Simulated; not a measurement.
Run on LuBi2ClO4 (P4/mmm, 8 atoms in the cell): zone-centre phonon calculation.

Method of the run: LDA (PW92), default PAW files made with PBE (plane waves).

```yaml
crystal:
  lattice:
    - [3.87644, 0.00000, 0.00000]
    - [0.00000, 3.87644, 0.00000]
    - [0.00000, 0.00000, 9.06032]
  atoms:
    - { symbol: Lu, position: [0.00000, 0.00000, 0.00000] }
    - { symbol: Bi, position: [0.50000, 0.50000, 0.27571] }
    - { symbol: Bi, position: [0.50000, 0.50000, 0.72429] }
    - { symbol: Cl, position: [0.00000, 0.00000, 0.50000] }
    - { symbol: O, position: [0.50000, 0.00000, 0.85157] }
    - { symbol: O, position: [0.50000, 0.00000, 0.14843] }
    - { symbol: O, position: [0.00000, 0.50000, 0.85157] }
    - { symbol: O, position: [0.00000, 0.50000, 0.14843] }
```

Reference input (self-consistent single point, DFT, LDA (PW92), plane waves, default PAW files made with PBE): basis.ecutwfc = 420 eV; kpoints.mp_grid.grid = 7 7 3; hamiltonian.xc = lda; hamiltonian.pseudopotentials = {kind: paw} (the program's default PAW files); scf.occupations.method = fixed. This run's input differs from it in these lines:

```diff
@@ -24,6 +24,6 @@
   occupations: { method: fixed }
-output:
-  forces: true
-  eigenvalues: true
-  stress: true
+phonons:
+  method: dfpt
+  dielectric: true
+  rigid_motions: translations
```

Output, abridged:

```
SCF iter   1: F=—  HF=-41936.127185 eV  |F-HF|=—  |Δ(HF+E_count)|=         —  Δρ=1.49e-2  dr2=3.01e-1  ethr=1.77e-3  ⟨swp⟩=5.5  Hψ=14797  notcnv=0  defer=456
all-band conjugate gradients solve this SCF's bands
preconditioner: auto → Resta (q_TF=auto, 2.527 Å⁻¹)
SCF iter   2: F=—  HF=-41936.063469 eV  |F-HF|=—  |Δ(HF+E_count)|=   6.37e-2  Δρ=5.77e-3  dr2=3.99e-2  ethr=3.50e-4  ⟨swp⟩=2.5  Hψ=7098  notcnv=0  defer=509
   [... lines left out ...]
SCF iter   9: F=—  HF=-41936.053880 eV  |F-HF|=—  |Δ(HF+E_count)|=   5.17e-9  Δρ=1.65e-6  dr2=4.28e-9  ethr=7.23e-11  ⟨swp⟩=2.7  Hψ=8137  notcnv=0  defer=204
SCF iter  10: F=—  HF=-41936.053880 eV  |F-HF|=—  |Δ(HF+E_count)|=  6.48e-10  Δρ=4.62e-7  dr2=3.95e-10  ethr=4.98e-12  ⟨swp⟩=2.5  Hψ=6822  notcnv=0  defer=204
SCF iter  11: F=—  HF=-41936.053880 eV  |F-HF|=—  |Δ(HF+E_count)|=  7.28e-12  Δρ=1.43e-7  dr2=2.70e-11  ethr=1.00e-12  ⟨swp⟩=19.4  Hψ=36437  notcnv=0
SCF iter  12: F=-41936.053880 eV  HF=-41936.053880 eV  |F-HF|=2.91e-11  |Δ(HF+E_count)|=  1.46e-11  Δρ=1.12e-7  dr2=2.11e-11  ethr=1.00e-12  ⟨swp⟩=7.8  Hψ=23724  notcnv=0
SCF 1 converged in 12 iterations: F = -41936.053880 eV  dr2 = 2.11e-11
DFPT response loops at Γ: preconditioner auto → Resta (q_TF=auto, 2.527 Å⁻¹)  ε∞=7.0 (no band partly filled) …
── the response to a field inside a basis, on 8×8×4 k-points: an SCF that follows is theirs, and a resumed run solves both again ──
Crystal: 8 atoms, lattice volume = 136.147 Å³
Bands: 44, of which v1, the nominal top of the filled ones, is band 43 counted from 1 (42 counted from 0)
k-points: 20 of 256
Initial density: handed on by an earlier stage of this run
Initial wavefunctions: pseudopotential atomic-orbital guess (no wavefunctions were taken with the density)
Eigensolver: Dense (20 Hₖ)
   [... lines left out ...]
WARN: field response: ε∞ stands inside a basis, on 8×8×4 points …
Free energy (F): -41936.053880 eV
Fermi energy:    8.820600 eV
   [... lines left out ...]
         49.39      2             0.0000
         60.77      1             6.7090
         75.78      1             7.1003
   [... 15 lines left out ...]
  optical modes at Γ + LO–TO along q̂ = [0.0000, 0.0000, 1.0000]:
      ω (cm⁻¹)  modes    IR ((D/Å)²/amu)
         49.39      2             0.0000
         60.77      2            13.4180
         91.03      2             0.1096
   [... 11 lines left out ...]
```

The run took 18 SCF iterations in all, over two self-consistent calculations (12 in the first).

Summary of the result:
Free energy E − TS (on the zero of these files): -41936.0539 eV
Top of the valence band (on the code's own zero): 8.82 eV
Gap on the k-point mesh: 1.21 eV
Zone-centre frequencies (cm⁻¹; negative means imaginary): 0, 0, 0, 49, 49, 61, 61, 76, 91, 91, 118, 178, 231, 231, 239, 239, 278, 391, 410, 427, 427, 428, 428, 512
ε∞, with the field response solved on 8×8×4 k-points (xx, yy, zz): 5.94, 5.94, 5.29
Born charges at this mesh (mean of the diagonal, e): Lu 4.12, Bi 4.11, Bi 4.11, Cl -1.89, O -2.61, O -2.61, O -2.61, O -2.61

The starting cell comes from a database of computed structures (which also holds hypothetical and non-ambient phases and stackings), without a prior relaxation at this level. Its lattice was rescaled by up to half a per cent. At this level the forces on the Bi atoms are still 0.88 eV/Å and the cell is under a tension of about 8.7 GPa, so the frequencies are those of this strained geometry and can differ markedly from the relaxed crystal's. Spin-orbit coupling is off. The frequencies listed for the zone centre hold no LO-TO term.

Cost on one core of a shared machine: roughly 20 min.

Keys are those of the program.
